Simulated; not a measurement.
A self-consistent single point of TiAl (P1, 2 atoms in the cell) with the unnamed code.

Method: LDA (PW92), PAW files made with PBE (plane waves; the unnamed code).

```xyz
2
Lattice="2.8300 0.0000 0.0000 0.0000 2.8300 0.0000 0.0000 0.0000 4.0700" Properties=species:S:1:pos:R:3 pbc="T T T"
Ti     0.0105    -0.0435     0.0482
Al     1.4045     1.4585     1.9868
```

Reference input (self-consistent single point, DFT, PBE, plane waves, PAW files): kpoints.mp_grid.grid = 8 8 6; hamiltonian.xc = pbe; hamiltonian.pseudopotentials = {kind: paw} (an earlier, softer set of the program's PAW files); scf.occupations.method = fermi_dirac; scf.occupations.width = 0.136 eV. This run's input differs from it in these lines:

Unnamed-code input:
```diff
@@ -12,3 +12,3 @@
 hamiltonian:
-  xc: pbe
+  xc: lda
   pseudopotentials: { paw: { folder: ./paw }, kind: paw }
```

Output (repeated stretches shortened):

```
SCF iter   1: F=—  HF=-2964.271711 eV  |F-HF|=—  |Δ(HF+E_count)|=         —  Δρ=4.24e-2  dr2=6.25e-1  ethr=3.10e-3  ⟨swp⟩=4.7  Hψ=11792  notcnv=0
all-band conjugate gradients solve this SCF's bands
preconditioner: auto → none
SCF iter   2: F=—  HF=-2964.094006 eV  |F-HF|=—  |Δ(HF+E_count)|=   1.78e-1  Δρ=2.20e-2  dr2=2.18e-1  ethr=3.10e-3  ⟨swp⟩=2.0  Hψ=4613  notcnv=0
   [... lines left out ...]
SCF iter   5: F=—  HF=-2964.000170 eV  |F-HF|=—  |Δ(HF+E_count)|=   3.53e-4  Δρ=4.67e-4  dr2=1.49e-4  ethr=8.63e-6  ⟨swp⟩=2.0  Hψ=3125  notcnv=0
SCF iter   6: F=—  HF=-2964.000125 eV  |F-HF|=—  |Δ(HF+E_count)|=   4.45e-5  Δρ=8.88e-5  dr2=3.79e-6  ethr=9.93e-7  ⟨swp⟩=2.2  Hψ=2995  notcnv=0
SCF iter   7: F=—  HF=-2964.000121 eV  |F-HF|=—  |Δ(HF+E_count)|=   3.75e-6  Δρ=1.71e-5  dr2=1.14e-7  ethr=2.52e-8  ⟨swp⟩=2.1  Hψ=3008  notcnv=0
SCF iter   8: F=-2964.000121 eV  HF=-2964.000121 eV  |F-HF|=3.56e-10  |Δ(HF+E_count)|=   5.44e-9  Δρ=1.76e-6  dr2=7.60e-10  ethr=6.67e-10  ⟨swp⟩=4.8  Hψ=9291  notcnv=0
SCF 1 converged in 8 iterations: F = -2964.000121 eV  dr2 = 7.60e-10
Free energy (F): -2964.000121 eV
Internal energy: -2963.888183 eV  (E = F + TS)
E sigma→0 (E₀):  -2963.944152 eV
Entropy (-TS):   -0.111939 eV (-55.969 meV/atom)
Fermi energy:    10.593424 eV
--- Forces (eV/Å), atoms counted from 1 ---
  atom   1  Ti    -0.08684765     0.35447771    -0.50087044
  atom   2  Al     0.08684956    -0.35447930     0.50085669
--- Stress (GPa, compression-positive) ---
       -6.359499      -0.055981       0.157546
       -0.055981      -6.460166      -0.642249
        0.157546      -0.642249      -6.174128
  P = ⅓ Tr σ = -6.3313 GPa (-63.313 kbar)
  The stress holds the Pulay correction. Without it, at fixed plane waves, as pw.x and ABINIT print it: P = -6.3539 GPa
```

The run converged in 8 iterations. Against the reference run the pressure goes from 0.34 to -6.33 GPa and the largest force goes from 0.693 to 0.620 eV/Å.

The starting cell has typed, rounded lattice constants, without a prior relaxation at this level. Its atoms were displaced at random from the sites of space group no. 123. Spin polarisation is off. With a pressure of about -6 GPa the cell is away from its equilibrium volume at this level. The unnamed code's pressure includes its estimate of the finite-basis (Pulay) stress.
